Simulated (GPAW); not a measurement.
Input and output of a relaxation of cell and atoms for Rb2S (Fm-3m, 3 atoms in the cell) (GPAW).

Method: PBEsol, GPAW PAW datasets PBEsol (made by gpaw-setup) (plane waves; GPAW).

```
CELL_PARAMETERS angstrom
      0.00000     3.82216     3.82216
      3.82216     0.00000     3.82216
      3.82216     3.82216     0.00000
ATOMIC_POSITIONS crystal
  Rb 0.75000 0.75000 0.75000
  Rb 0.25000 0.25000 0.25000
  S  0.00000 0.00000 0.00000
```

Reference input (self-consistent single point, DFT PBEsol, plane waves, GPAW PAW datasets PBEsol (made by gpaw-setup)): mode = pw; ecut = 600 eV; xc = PBEsol; kpts = 5 5 5; mesh shift (steps) = 0 0 0; occupations.name = fermi-dirac; occupations.width = 0.05 eV; nbands = -4; convergence.density = 1e-05 e/electron; convergence.energy = 1e-05 eV/electron; convergence.bands = -2; symmetry.symmorphic = false. This run's input differs from it in these lines:

```diff
@@ -1,2 +1,4 @@
 from ase import Atoms
+from ase.filters import FrechetCellFilter
+from ase.optimize import LBFGS
 from ase.units import GPa
@@ -25,2 +27,10 @@
 
+target = FrechetCellFilter(atoms)
+
+opt = LBFGS(target, logfile='-')
+converged = opt.run(fmax=0.03, steps=40)
+print('Relaxation converged:', converged)
+print('Cell:', atoms.cell.cellpar().round(4))
+print(atoms.get_scaled_positions().round(5))
+
 energy = atoms.get_potential_energy()
```

Output (repeated stretches shortened):

```
     iter     time        total  log10-change:
                         energy   eigst   dens
iter:   1 --:--:--   -10.796591   +0.19
iter:   2 --:--:--   -10.478195   -0.37  -1.06
iter:   3 --:--:--    -9.550452   -0.86  -1.11
iter:   4 --:--:--    -9.474773   -0.79  -1.34
iter:   5 --:--:--    -9.441765   -1.43  -1.50
   [... 2 lines left out ...]
iter:   8 --:--:--    -9.425667   -3.09  -2.14
iter:   9 --:--:--    -9.429452   -2.95  -2.89
iter:  10 --:--:--    -9.425857   -2.83  -2.36
iter:  11 --:--:--    -9.425880   -2.72  -3.52
iter:  12 --:--:--    -9.425874c  -2.37  -3.76
iter:  13 --:--:--    -9.425880c  -2.33  -4.05
iter:  14 --:--:--    -9.425880c  -2.44  -3.85
iter:  15 --:--:--    -9.425880c  -3.10  -4.43
iter:  16 --:--:--    -9.425880c  -3.76  -4.37
iter:  17 --:--:--    -9.425880c  -4.33  -4.98
iter:  18 --:--:--    -9.425880c  -4.90  -5.20c
iter:  19 --:--:--    -9.425880c  -5.68  -5.14c
iter:  20 --:--:--    -9.425880c  -6.31  -5.84c
iter:  21 --:--:--    -9.425880c  -6.97  -6.02c
iter:  22 --:--:--    -9.425880c  -7.47c -5.98c
Converged after 22 iterations.

Dipole moment: (0.000000, 0.000000, 0.000000) |e|*Ang

Energy contributions relative to reference atoms: (reference = -172946.062769)

Kinetic:        +11.100809
Potential:       -8.788336
External:        +0.000000
XC:             -11.759272
Entropy (-ST):   -0.000000
Local:           +0.020918
SIC:             +0.000000
--------------------------
Free energy:     -9.425880
Extrapolated:    -9.425880

Showing only first 2 kpts
 Kpt  Band  Eigenvalues  Occupancy
  0    10      1.62176    2.00000
  0    11      1.62176    2.00000
  0    12      4.08495    0.00000
  0    13      6.69461    0.00000

  1    10      1.78136    2.00000
  1    11      1.78136    2.00000
  1    12      5.08660    0.00000
  1    13      6.54524    0.00000

Fermi level: 3.15444

Gap: 2.057 eV
Transition (v -> c):
   [... lines left out ...]
Direct gap: 2.463 eV
Occupation numbers: Fermi-Dirac:
Atomic positions and initial magnetic moments
Free energy:     -9.426011
Fermi level: 3.15007
Gap: 2.055 eV
Direct gap: 2.461 eV
Occupation numbers: Fermi-Dirac:
Atomic positions and initial magnetic moments
Free energy:     -9.427158
   [... lines left out ...]

Forces in eV/Ang:
  0 Rb    0.00000    0.00000   -0.00000
  1 Rb    0.00000    0.00000   -0.00000
  2 S     0.00000    0.00000   -0.00000

LBFGS:    2 --:--:--       -9.427158        0.001517
Relaxation converged: True
Cell: [ 5.4271  5.4271  5.4271 60.     60.     60.    ]
[[0.75 0.75 0.75]
 [0.25 0.25 0.25]
 [0.   0.   0.  ]]
Energy (eV): -9.427158
Stress (GPa, Voigt): [-0.0065 -0.0065 -0.0065  0.      0.     -0.    ]
```

The run converged. GPAW prints stress with tension positive. 

Summary of the result:
```
Quantity                                                                                                                     Value
-------------------------------------------------------  -------------------------------------------------------------------------
Free energy E − TS (from the program's reference atoms)                                                                 -9.4272 eV
Top of the valence band (on the code's own zero)                                                                           1.96 eV
Gap on the k-point mesh                                                                                                    2.03 eV
Pressure                                                                                                                  0.01 GPa
Final cell                                               a = 5.427 Å, b = 5.427 Å, c = 5.427 Å, α = 60.00°, β = 60.00°, γ = 60.00°
Final volume per atom                                                                                                     37.68 Å³
Relaxation steps                                                                                                                 2
```

The starting cell comes from a database of computed structures (which also holds hypothetical and non-ambient phases and stackings), without a prior relaxation at this level. Its lattice was rescaled by a random factor within 2.5 % of one. The relaxation keeps the symmetry of its start, so its end need not be a minimum.

Cost on one core of a shared machine: roughly 70 s.
